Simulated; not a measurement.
# Effect of biaxial strain −2.50 %, plane normal [111], relaxed out of plane on BP

Base system: BP in the zinc blende structure (space group F-43m, No. 216; a = 4.548 Å). Axes: x, y, z lie along the cube axes.

It is then changed as follows: biaxial strain −2.50 %, plane normal [111], relaxed out of plane (Cartesian); in-plane vectors clamped, the third vector and the atoms free.

Calculations: PBE/PAW, spin-orbit coupling left out. k-mesh 12×12×12 (Γ-centred); smearing 0.05 eV (Fermi–Dirac).

```csv
quantity,base,changed,shift
volume per atom,11.76 Å³,11.24 Å³,-0.52 Å³
space group,F-43m (No. 216),R3m (No. 160),–
shortest interatomic distance,1.969 Å,1.932 Å,-0.037 Å
energy relative to the base (free energy F),0 meV/atom,+21 meV/atom,+21 meV/atom
"pressure (mean of the normal stresses, compression positive)",0.01 GPa,8.14 GPa,+8.13 GPa
band gap,1.25 eV,1.03 eV,-0.22 eV
gap character,–,"indirect, Γ → F–Γ (11 % along)",–
smallest direct gap,3.39 eV,2.98 eV,-0.416 eV
"valence-band top at Γ (three highest levels, from the VBM)","0.00, 0.00, 0.00 eV","0.00, 0.00, -0.32 eV",–
out-of-plane strain,–,+0.51 %,–
ratio −ε⊥/ε∥,–,0.20,–
mean in-plane stress (compression positive),–,+12.2 GPa,–
```

Whether these cells are dynamically stable was not tested. k-point labels follow each cell's own Brillouin zone.
